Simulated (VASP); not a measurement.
**NaI: stress against strain**

NaI (rock salt, Fm-3m, 34.539 Å³/atom and stress up to 0.10 GPa in the relaxed cell, cube axes along x, y and z) under an equal strain ε along x and y, with z held. PBE in VASP (plane waves, PAW), 480 eV, 8×8×8 Γ-centred mesh, Gaussian smearing 0.05 eV; ions are relaxed, or left where forces stay under 0.02 eV/Å, within the symmetry of each cell. Stress is positive for a compressed cell.

Here s stands for strain and y for stress xx.

| strain (%) | stress xx (GPa) |
|---|---|
| -3.00 | ? |
| -1.50 | 0.75 |
| -1.00 | 0.52 |
| -0.50 | 0.30 |
| 0.00 | 0.10 |
| 0.50 | -0.09 |
| 1.00 | -0.26 |
| 1.50 | -0.42 |

Fit y of the 7 rows that show it with a straight line. Means: s 0, y 0.129. About the means, the sum of products is -2.7300 and the sum of squares of s is 7.0000; the slope is their ratio. Least squares gives y = 0.129 - 0.3900·s. Residuals (row less fit): 0.036, 0.001, -0.024, -0.029, -0.024, 0.001, 0.036; standard error 0.030 (degrees of freedom: 5). The slope gives the elastic constants C11 + C12 = 39 ± 1 GPa (± standard error of the fit, which holds the terms cut off).

Problem. Predict the withheld y at s = -3.00 from the fit, and compare with the calculation.

Solution. y = 0.129 - 0.3900 × (-3.0) = 1.299 GPa. The calculation gives 1.56 GPa, 0.261 GPa above the prediction (13.2 % of the range of y in the table). The row lies outside the fitted rows, so this is an extrapolation. From the scatter of the fitted rows alone, a prediction at this place has a standard error of 0.047 GPa, so the miss is 5.6 times that.

A polynomial of degree 2 through the 12 other runs of the series gives 1.54 there, so most of the miss is curvature that the fit leaves out. Spin-orbit coupling is left out, which can shift these values for the heavy elements here. Rows are the converged runs of the series near zero and its far end, less any whose ions stayed unrelaxed beside relaxed ones; series whose fitted rows scatter by over a few per cent of the range, as at a crossing or softening among them, aren't shown in this form. Most that stay on the fit to the last digits aren't either.
